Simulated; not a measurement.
# SrO: energy against strain

SrO (rock salt, Fm-3m, 17.525 Å³/atom at rest) under an equal strain ε in the (111) plane with the normal axis free, as in a coherent film. PBE in a plane-wave DFT program (PAW, default set), 420 eV, 11×11×11 Γ-centred mesh, Fermi-Dirac smearing 0.05 eV; ions are relaxed within the symmetry of each cell.

Here s stands for strain and y for E less E0.

```
strain (%)  E less E0 (meV/atom)
----------  --------------------
-2.50                          ?
-1.25                       3.07
-0.83                       1.36
-0.42                       0.34
0.00                        0.00
0.42                        0.33
0.83                        1.30
1.25                        2.92
```

Task: Fit y against s with a parabola, and predict the withheld value at s = -2.50.

Result: Least squares gives y = 0.001 - 0.0497·s + 1.9180·s². Residuals (row less fit): 0.010, -0.004, -0.020, -0.001, 0.012, 0.019, -0.016; standard error 0.018 (degrees of freedom: 4). Twice the quadratic coefficient over the volume, 2 × 1.9180 meV × 10⁴ × 0.1602 / 17.525 Å³, is twice the biaxial elastic modulus of this plane = 351 ± 2 GPa. At the withheld row, y = 0.001 - 0.0497 × (-2.50) + 1.9180 × (-2.50)² = 12.113 meV/atom. The calculation gives 12.59 meV/atom, 0.477 meV/atom above the prediction (3.8 % of the range of y in the table). The row lies outside the fitted rows, so this is an extrapolation. From the scatter of the fitted rows alone, a prediction at this place has a standard error of 0.068 meV/atom, so the miss is 7.0 times that.

One order more, fitted to all 13 runs of the series, follows each within 0.01, so the miss is the next term of a smooth law. Rows are the converged runs of the series near zero and its far end; series whose fitted rows scatter by over a few per cent of the range, as at a crossing or softening among them, aren't shown in this form. Most that stay on the fit to the last digits aren't either.
